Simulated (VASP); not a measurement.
# BN: energy against volume

BN (zinc blende, F-43m, 5.896 Å³/atom and stress up to 0.06 GPa in the relaxed cell, cube axes along x, y and z) under an equal strain ε along all three axes. r2SCAN in VASP (plane waves, PAW), 600 eV, 14×14×14 Γ-centred mesh, Gaussian smearing 0.05 eV; ions are relaxed, or left where forces stay under 0.02 eV/Å, within the symmetry of each cell.

Here V stands for volume and E for E less E0.

```csv
volume (Å³/atom),E less E0 (meV/atom),pressure (GPa)
5.381,?,?
5.549,28.20,26.54
5.635,15.80,19.33
5.721,7.08,12.53
5.808,1.85,6.11
5.896,0.00,0.06
5.985,1.39,-5.63
6.075,5.91,-11.00
6.165,13.42,-16.05
6.257,23.81,-20.79
```

Fit E against V with the third-order Birch-Murnaghan form, a cubic in V^(-2/3), and predict the withheld value at V = 5.381.

With u = V^(-2/3) - 0.307, the rows have u = 0.012049, 0.008794, 0.005621, 0.002492, -0.000596, -0.003641, -0.006644, -0.009575, -0.012497. Least squares gives E = 0.109 + 275.90·u + 172306·u² - 132818·u³. Residuals (row less fit): -0.016, 0.030, 0.000, -0.015, -0.006, -0.005, -0.011, 0.039, -0.020; standard error 0.026 (degrees of freedom: 5). Its minimum lies at u = -0.000800, so V0 = (0.306200)^(-3/2) = 5.902. There d²E/du² = 345200 and d³E/du³ = -796900, so B0 = (4/9) × 5.902^(-7/3) × 345200 × 0.160218 = 391 GPa (the last factor turns the table's units into GPa). At the withheld row, u = 0.018655, so E = 0.109 + 275.90 × 0.018655 + 172306 × 0.018655² - 132818 × 0.018655³ = 64.358 meV/atom. The calculation gives 64.49 meV/atom, 0.132 meV/atom above the prediction (0.2 % of the range of E in the table). The row lies outside the fitted rows, so this is an extrapolation. From the scatter of the fitted rows alone, a prediction at this place has a standard error of 0.126 meV/atom, so the miss is 1.0 times that.

Other structures, which can take over under pressure, weren't tried. The same form fitted to the pressure column gives B0' = 3.6. Rows are the converged runs of the series near zero and its far end; series whose fitted rows scatter by over a few per cent of the range, as at a crossing or softening among them, aren't shown in this form.
